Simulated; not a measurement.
Input and output of a self-consistent single point for HgPt3 (Pm-3m, 4 atoms in the cell) (unnamed code).

Method of the run: LDA (PW92) with spin-orbit coupling, PAW files made with PBE (plane waves; the unnamed code).

```xyz
4
Lattice="3.9830 0.0000 0.0000 0.0000 3.9830 0.0000 0.0000 0.0000 3.9830" Properties=species:S:1:pos:R:3 pbc="T T T"
Hg     0.0000     0.0000     0.0000
Pt     0.0000     1.9915     1.9915
Pt     1.9915     0.0000     1.9915
Pt     1.9915     1.9915     0.0000
```

Reference input (self-consistent single point, DFT, LDA (PW92), plane waves, PAW files made with PBE): kpoints.mp_grid.grid = 7 7 7; hamiltonian.xc = lda; hamiltonian.pseudopotentials = {kind: paw} (an earlier, softer set of the program's PAW files); scf.occupations.method = fermi_dirac; scf.occupations.width = 0.136 eV. This run's input differs from it in these lines:

Unnamed-code input:
```diff
@@ -15,3 +15,6 @@
   xc: lda
-  pseudopotentials: { paw: { folder: ./paw }, kind: paw }
+  pseudopotentials: { paw: { folder: ./paw }, kind: paw_fr }
+magnetization:
+  noncollinear: true
+  spin_orbit: true
 scf:
```

Output, abridged:

```
SCF iter   1: F=—  HF=-50403.888897 eV  |F-HF|=—  |Δ(HF+E_count)|=         —  Δρ=9.78e-2  dr2=6.52e0  dr2_m=0.00e0 (ungated)  ethr=3.10e-3  |M|=0.00e0 ∫|m|=0.00e0 μB  |m|>n=0.0e0 m-floor=0.0e0 τ_xc=0.0e0  β_m=0.30  ⟨swp⟩=5.9  Hψ=3776  notcnv=0  defer=58
all-band conjugate gradients solve this SCF's bands
preconditioner: auto → Kerker (q_TF=auto, 2.801 Å⁻¹)
spin=Noncollinear: Kerker preconditioning applied to the charge; magnetization (m_x, m_y, m_z) channels mix plain (no charge-response kernel on spin).
   [... lines left out ...]
SCF iter   7: F=—  HF=-50402.035661 eV  |F-HF|=—  |Δ(HF+E_count)|=   8.92e-6  Δρ=3.89e-5  dr2=1.45e-6  dr2_m=0.00e0 (ungated)  ethr=2.16e-8  |M|=0.00e0 ∫|m|=0.00e0 μB  |m|>n=0.0e0 m-floor=0.0e0 τ_xc=0.0e0  β_m=0.96  ⟨swp⟩=2.1  Hψ=1337  notcnv=0  defer=86
SCF iter   8: F=-50402.035661 eV  HF=-50402.035661 eV  |F-HF|=3.65e-8  |Δ(HF+E_count)|=   3.90e-7  Δρ=8.77e-6  dr2=6.21e-8  dr2_m=0.00e0 (ungated)  ethr=1.35e-10  |M|=0.00e0 ∫|m|=0.00e0 μB  |m|>n=0.0e0 m-floor=0.0e0 τ_xc=0.0e0  ⟨swp⟩=8.9  Hψ=3959  notcnv=0
SCF 1 converged in 8 iterations: F = -50402.035661 eV  dr2 = 6.21e-8
Magnetization: |M| = 0.0000 μB,  M = (+0.0000, +0.0000, +0.0000) μB
Absolute magnetization: 0.0000 μB (∫|m|)
  site 0: m = (+0.0000, +0.0000, +0.0000) μB, |m| = 0.0000 μB  (R = 1.16 Å)
  site 1: m = (+0.0000, +0.0000, +0.0000) μB, |m| = 0.0000 μB  (R = 1.16 Å)
  site 2: m = (+0.0000, +0.0000, +0.0000) μB, |m| = 0.0000 μB  (R = 1.16 Å)
  site 3: m = (+0.0000, +0.0000, +0.0000) μB, |m| = 0.0000 μB  (R = 1.16 Å)
Free energy (F): -50402.035661 eV
Internal energy: -50401.816780 eV  (E = F + TS)
E sigma→0 (E₀):  -50401.926220 eV
Entropy (-TS):   -0.218881 eV (-54.720 meV/atom)
Fermi energy:    22.194373 eV
--- Forces (eV/Å), atoms counted from 1 ---
  atom   1  Hg     0.00000000     0.00000000    -0.00000000
   [... zero for the other atoms too ...]
--- Stress (GPa, compression-positive) ---
       -1.669937      -0.000000       0.000000
       -0.000000      -1.669937       0.000000
        0.000000       0.000000      -1.669937
  P = ⅓ Tr σ = -1.6699 GPa (-16.699 kbar)
  The stress holds the Pulay correction. Without it, at fixed plane waves, as pw.x and ABINIT print it: P = -1.8876 GPa
```

The run converged in 8 iterations. Against the reference run the pressure goes from -1.28 to -1.67 GPa.

The starting cell comes from a database of computed structures (which also holds hypothetical and non-ambient phases and stackings), without a prior relaxation at this level. Its lattice was rescaled by a random factor within 2.5 % of one. The unnamed code's pressure includes its estimate of the finite-basis (Pulay) stress.
